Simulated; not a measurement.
The reference is Mg₂Sn (space group Fm-3m, No. 225; a = 6.7467 Å; relaxed with 0.1 eV smearing). Axes: x, y, z lie along the cube axes.

Computed with PBEsol, no SOC, earlier PAW set.

For the base:

```
Quantity                        Result
-----------------------------  -------
Shortest interatomic distance  2.921 Å
```

Now apply this change: the cell is compressed by 0.72 % along z with no lateral relaxation; the atoms relax in the strained cell.

### Question
What happens to the shortest interatomic distance?

### Answer
The shortest interatomic distance decreases by 0.007 Å to 2.914 Å.

### Question
What happens to the stress?

### Answer
The stress (xx, yy, zz, yz, xz, xy; compression positive) is (0.2, 0.2, 0.5, 0.0, 0.0, 0.0) GPa.

Whether these cells are dynamically stable was not tested.
